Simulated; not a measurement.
Step 2 of the relaxation of Si on the Ca site + O vacancy in rock-salt CaO, charge +1: positions (Å) and forces (eV/Å). Computed with PBE, PAW (plane waves to 420 eV). 2×2×2 shifted k-points, spin-polarised from a moment of 1 μB. The relaxation began from the geometry relaxed at the charge before, with small random moves.

```
63
Lattice="9.6625 0.0000 0.0000 0.0000 9.6625 0.0000 0.0000 0.0000 9.6625" Properties=species:S:1:pos:R:3:forces:R:3 pbc="T T T"
Si    -0.3249    -0.3329     0.3076   -0.6561   -0.5664   -0.1686
Ca     0.0000     2.5682     2.3329   -0.0517   -0.6775    0.0244
Ca     2.5652     0.0016     2.3371   -0.6640   -0.0829    0.0869
Ca     2.3756     2.3655    -0.0033   -0.4004   -0.1930   -0.1052
O     -0.0204     2.6643    -0.0029    0.0568    0.2092   -0.0849
O      2.6544    -0.0164    -0.0170    0.1640    0.0694   -0.0106
O      2.3752     2.3746     2.3818    0.2066    0.2182    0.0276
Ca     0.0168     0.0237     4.9409    0.0752   -0.0512   -0.8281
Ca    -0.0107     2.3960     7.2800    0.1391   -0.2171    0.3720
Ca     2.3971    -0.0017     7.2819   -0.2528    0.0243    0.2802
Ca     2.4069     2.4171     4.8397   -0.0784   -0.2036   -0.1609
O     -0.0182    -0.0209     7.0939    0.0483    0.0673    0.0244
O      0.0027     2.3993     4.7567   -0.0494    0.1554    0.2018
O      2.4034    -0.0031     4.7384    0.1328    0.0053    0.2831
O      2.3831     2.3911     7.2681    0.1981    0.1332   -0.1254
Ca     0.0104     4.8700    -0.0319    0.0436    0.0522   -0.1337
Ca    -0.0194     7.0951     2.4685    0.0251    0.5791    0.1283
Ca     2.4162     4.8250     2.4004    0.1121    0.0991    0.0353
Ca     2.4930     7.3012     0.0019   -0.2975    0.1648   -0.0011
O     -0.0175     4.8571     2.4104    0.0286   -0.1130   -0.0335
O     -0.1195     7.5289     0.0540   -0.0038    0.5975    0.0338
O      2.4010     4.8892    -0.0016    0.0805   -0.0760    0.0367
O      2.3604     7.2704     2.4029    0.2365   -0.1655   -0.0092
Ca     0.0048     4.7947     4.8596   -0.0298    0.1218    0.0084
Ca    -0.0067     7.2826     7.1697   -0.0495    0.1439    0.3365
Ca     2.4053     4.8359     7.2587   -0.0474   -0.0157    0.0238
Ca     2.4208     7.2445     4.8401   -0.1835    0.1463   -0.2264
O     -0.0068     4.8868     7.2438   -0.0188   -0.0631   -0.0626
O     -0.0109     7.2577     4.7662    0.0003   -0.0858    0.3150
O      2.4041     4.8248     4.8271    0.0167    0.0048    0.0114
O      2.3803     7.2804     7.2714    0.1485   -0.1832   -0.1521
Ca     4.8390     0.0243    -0.0353    0.3393   -0.1359   -0.0911
Ca     4.8161     2.4298     2.4032    0.1260    0.0066    0.0695
Ca     7.0925    -0.0255     2.4703    0.5935    0.1238    0.0080
Ca     7.3046     2.5062    -0.0146    0.2129   -0.4828    0.1538
O      4.8546    -0.0097     2.4038   -0.0878    0.0084    0.0107
O      4.9051     2.4017     0.0089   -0.1618    0.0825   -0.0470
O      7.5384    -0.1140     0.0811    0.6358   -0.0422   -0.0936
O      7.2753     2.3679     2.3983   -0.1884    0.2233    0.0481
Ca     4.8145     0.0022     4.8584   -0.1093    0.0615    0.0105
Ca     4.8345     2.4022     7.2664   -0.0103   -0.0310   -0.1189
Ca     7.2888    -0.0088     7.1651    0.1014   -0.0525    0.4510
Ca     7.2482     2.4207     4.8311    0.0813   -0.1293   -0.1583
O      4.8883    -0.0118     7.2413   -0.0648    0.0544   -0.0615
O      4.8259     2.4004     4.8316    0.0257    0.0415   -0.0049
O      7.2641    -0.0112     4.7786   -0.1368    0.0166    0.2224
O      7.2777     2.3760     7.2601   -0.1783    0.1867   -0.0850
Ca     4.7990     4.7827    -0.0139    0.0162    0.2361    0.0525
Ca     4.8284     7.2216     2.4447   -0.0792   -0.1242   -0.1292
Ca     7.2184     4.8084     2.4361   -0.0824    0.0936    0.0033
Ca     7.1509     7.1543     0.0072    0.1358    0.2355   -0.0475
O      4.8165     4.8252     2.4184   -0.0003   -0.0673   -0.0018
O      4.8515     7.2418     0.0108   -0.0779   -0.0143   -0.0027
O      7.2405     4.8566     0.0116   -0.0184   -0.1004   -0.0278
O      7.2456     7.2486     2.4408   -0.2151   -0.2095   -0.0392
Ca     4.8142     4.8119     4.8523   -0.0142   -0.0236   -0.0384
Ca     4.8189     7.2468     7.2334    0.0740    0.0017    0.1331
Ca     7.2480     4.8147     7.2454   -0.0049    0.1573   -0.0628
Ca     7.2105     7.2282     4.8502    0.2554    0.0173   -0.1578
O      4.8249     4.8252     7.2522    0.0067   -0.0448    0.0013
O      4.8130     7.2400     4.8325    0.0357    0.0109    0.0313
O      7.2412     4.8216     4.8357   -0.0162   -0.0476    0.0180
O      7.2526     7.2583     7.2710   -0.1238   -0.1500   -0.1739
```

The cell's energy here lies 0.28 eV above the relaxed end, reached after 7 steps.
